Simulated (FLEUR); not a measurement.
Worked example: self-consistent single point of ZrC (I4mm, 2 atoms in the cell) in FLEUR.

Method of the run: PBE, all-electron FLAPW (FLEUR), scalar-relativistic valence run with FLEUR.

```yaml
crystal:
  lattice:
    - [0.00000, 2.35705, 2.35705]
    - [2.35705, 0.00000, 2.35705]
    - [2.35705, 2.35705, 0.00000]
  atoms:
    - { symbol: Zr, position: [0.01061, 0.01061, 0.98939] }
    - { symbol: C, position: [0.50000, 0.50000, 0.50000] }
```

Reference input (self-consistent single point, DFT, PBE, all-electron FLAPW (FLEUR), scalar-relativistic valence): Kmax = 4.1 1/bohr; GmaxXC = 14.3 1/bohr; xcFunctional = pbe; jspins = 1; l_soc = F; mode = hist; fermiSmearingEnergy = 0.00367493 Htr; mesh (inpgen div1-3) = 6 6 6; inpgen gamma flag = true; Gmax = 14.3 1/bohr; numbands = 0; maxIterBroyd = 15. This run's input differs from it in these lines:

```diff
@@ -14,3 +14,3 @@
 &comp jspins=1 /
-&kpt div1=6 div2=6 div3=6 gamma=t /
+&kpt div1=10 div2=10 div3=10 gamma=t /
 &end /
@@ -34,3 +34,3 @@
    <cell>
-      <bzIntegration valenceElectrons="16.0" mode="hist" fermiSmearingEnergy="0.00367493">
+      <bzIntegration valenceElectrons="16.0" mode="gauss" fermiSmearingEnergy="0.00036749">
          <kPointListSelection listName="default-1"/>
```

The program printed (abridged):

```
 Iteration:     1   Distance:      21.54486679 me/bohr^3
 Iteration:     2   Distance:      17.84680980 me/bohr^3
 Iteration:     3   Distance:       6.02154419 me/bohr^3
 Iteration:     4   Distance:       4.74387332 me/bohr^3
 Iteration:     5   Distance:       0.83040311 me/bohr^3
   [... 9 lines left out ...]
 Iteration:    15   Distance:       0.00006322 me/bohr^3
 Iteration:    16   Distance:       0.00005868 me/bohr^3
 Iteration:    17   Distance:       0.00001843 me/bohr^3
 Iteration:    18   Distance:       0.00000488 me/bohr^3
 Reset of history
 Run finished successfully
 Stop message:
   Structural relaxation: new displacements generated

[file out, last iteration]
             iter=     19
[...]
          total density-effective poten   -5.9007896115E+03
          total charge density-energy d   -1.1976329490E+02
 Updated energy parameters for spin:           1
[...]
 fermi energy and band-weighting factors:

[...]
FERMIE:
          first approx. to ef    (T=0)  :   0.439271 htr   (energy of the highest occ. eigenvalue)
          number of occ. states  (T=0)  :        813
          first approx. to seigv (T=0)  :  -3.518168 htr
          sum of weights of occ. states :   8.000000
          sum of semicore charge        :   0.000000 e
          fermi energy=   0.43969 har   work function= -11.96455 ev
          number of valence electrons=  16.00001
   [... lines left out ...]
          total moment                 =     0.00000
 Direct bandgap for spin            1 :    2.4303875041970846E-002  Htr
 ---->    free energy=                     -3637.3792164143 htr
   [... lines left out ...]
      extrapolation for T->0
 ---->    total electron energy=           -3637.3792164143 htr
 ***** TOTAL FORCES ON ATOMS *****
 TOTAL FORCE FOR ATOM TYPE=  1  X=  0.000   Y=  0.000   Z=  0.094
                       FX_TOT= 0.000000 FY_TOT= 0.000000 FZ_TOT=-0.007101
 TOTAL FORCE FOR ATOM TYPE=  2  X=  4.454   Y=  4.454   Z=  4.454
                       FX_TOT= 0.000000 FY_TOT= 0.000000 FZ_TOT= 0.007073
```

The run converged in 18 iterations. FLEUR gives forces in its relaxation mode, with a further iteration, so its stop message speaks of a relaxation. Against the reference run the largest force goes from 0.304 to 0.365 eV/Å. Mesh and smearing change together here, so the shift can't be put down to either alone, and neither is shown to be converged. In the mode gauss the program prints an entropy term of zero, so the log's "free energy" and its value for T->0 are both the internal energy.

The starting cell has typed, rounded lattice constants, without a prior relaxation at this level. Its lattice was rescaled by up to half a per cent. One atom was moved a little off its site on purpose. Values depend on the basis (sphere radii, cutoffs, local orbitals), which need not be converged. The log's line on a gap gives a spacing of levels on this mesh, which the program prints for metals too.

Cost on one core of a shared machine: roughly 2 min.
